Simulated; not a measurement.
MgS: response to strain

Start from MgS in the rock salt structure (space group Fm-3m, No. 225; a = 5.230 Å). Axes: x, y, z lie along the cube axes.

Strains are applied to the cell and any free atomic positions relax.

The values are results of PBE/PAW, no spin-orbit coupling, not measurements.

Notes on the quantities. pressure: mean of the normal stresses, compression positive; energy relative to the base: free energy F.

```csv
case,band gap,volume per atom,pressure,energy relative to the base,electron mass
base,2.76 eV,17.88 Å³,0.00 GPa,0 meV/atom,"0.52 mₑ along k, 0.29 mₑ across (at X)"
uniaxial strain ε_zz = −3.00 %,2.68 eV,17.34 Å³,2.56 GPa,+7.9 meV/atom,"0.50 mₑ along k, 0.30 mₑ across (at X)"
uniaxial strain ε_zz = −2.50 %,?,17.43 Å³,2.08 GPa,+5.4 meV/atom,"0.50 mₑ along k, 0.30 mₑ across (at X)"
uniaxial strain ε_zz = −2.00 %,2.71 eV,17.52 Å³,1.63 GPa,+3.4 meV/atom,"0.51 mₑ along k, 0.30 mₑ across (at X)"
uniaxial strain ε_zz = −1.00 %,?,17.70 Å³,0.78 GPa,+0.8 meV/atom,"0.51 mₑ along k, 0.30 mₑ across (at X)"
uniaxial strain ε_zz = −0.50 %,2.74 eV,17.79 Å³,0.38 GPa,+0.2 meV/atom,"0.52 mₑ along k, 0.29 mₑ across (at X)"
uniaxial strain ε_zz = +1.50 %,?,18.15 Å³,-1.03 GPa,+1.6 meV/atom,"0.51 mₑ along k, 0.30 mₑ across (at X)"
uniaxial strain ε_zz = +2.00 %,2.63 eV,18.24 Å³,-1.35 GPa,+2.8 meV/atom,"0.51 mₑ along k, 0.30 mₑ across (at X)"
uniaxial strain ε_zz = +2.50 %,2.60 eV,18.33 Å³,-1.65 GPa,+4.4 meV/atom,"0.51 mₑ along k, 0.30 mₑ across (at X)"
uniaxial strain ε_zz = +3.00 %,2.57 eV,18.42 Å³,-1.93 GPa,?,"0.50 mₑ along k, 0.30 mₑ across (at X)"
```

What belongs in the blanks?


- uniaxial strain ε_zz = −2.50 %, band gap: 2.69 eV
- uniaxial strain ε_zz = −1.00 %, band gap: 2.73 eV
- uniaxial strain ε_zz = +1.50 %, band gap: 2.66 eV
- uniaxial strain ε_zz = +3.00 %, energy relative to the base: +6.2 meV/atom

Masses are band curvatures over ±0.01 Å⁻¹ around the edge. Along k means along the line from Γ to the band edge. Stability against distortions was not tested.
